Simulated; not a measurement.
BiOF (P4/nmm, No. 129), treated with G0W0@PBEsol (hard PAW, contour deformation, complete-basis limit).

Run with largest k mesh 6×6×4 (not extrapolated in the mesh).

Cell (measured lattice):

BiFO has the tetragonal space group P4/nmm, origin choice 1 (No. 129), Pearson symbol tP6. Cell: a = b = 3.7560 Å, c = 6.2340 Å, α = β = γ = 90.00°. Bi on 2c sees 4 O at 2.281 Å. F on 2c is coordinated by no neighbour by this rule. O on 2a is surrounded by 4 Bi at 2.281 Å (tetrahedral). (Neighbours: up to the widest gap in distance over summed covalent radii, below 1.35, at either atom; cation-cation and far metal-metal contacts left out.)

**Question.** Predict the band gap.

**Answer.** 
band gap: 4.67 eV

Note: filled d or f shells below the valence bands can shift G0W0 gaps through exchange with them, which wasn't tested here; cell and atoms aren't relaxed at this level; the gap holds a correction of +0.40 eV to the complete basis.

Spin–orbit coupling is not included; with these elements it can move the gap by several tenths of an eV or more.

The computed numbers hold no vibrational or temperature effects.

The result took roughly 2.6 core-hours.

The program is an electronic-structure code.
